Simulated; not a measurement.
Consider TeO2 (space group P2_12_12_1, No. 19; a = 4.996 Å, b = 4.999 Å, c = 7.653 Å).

(Cell as relaxed with PBE.)

Levels (PAW, earlier PAW set): PBE (420 eV, no spin-orbit coupling); PBEsol (420 eV, no spin-orbit coupling).

Each level relaxes its own structure.

| base | PBE | PBEsol |
|---|---|---|
| volume per atom | 15.93 Å³ | 14.56 Å³ |
| band gap | 2.90 eV | 2.97 eV |

It is then changed as follows: cell and atoms relaxed at a pressure of 2.1 GPa.

```tsv
quantity	PBE	PBEsol
shift of the gap caused by the change	0.00 eV	…
band gap	2.90 eV	…
smallest direct gap	2.98 eV	…
volume per atom	15.00 Å³	…
```

Problem. Given the PBE results, estimate those of PBEsol.

Solution. 
- shift of the gap caused by the change, PBEsol: +0.03 eV
- band gap, PBEsol: 3.00 eV
- smallest direct gap, PBEsol: 3.04 eV
- volume per atom, PBEsol: 13.96 Å³

PBE's shift of the gap caused by the change lies 0.03 eV below PBEsol's; PBE's band gap lies 0.10 eV below PBEsol's; PBE's smallest direct gap lies 0.06 eV below PBEsol's; PBE's volume per atom lies 1.04 Å³ above PBEsol's (7.4 %). Neither level is exact; PBEsol is the comparison here, not a measurement.

Spin-orbit coupling, missing from the scalar runs, can matter with Te. Load acts through the strain it causes; cell and atoms are relaxed under it. No phonon test of stability was made.
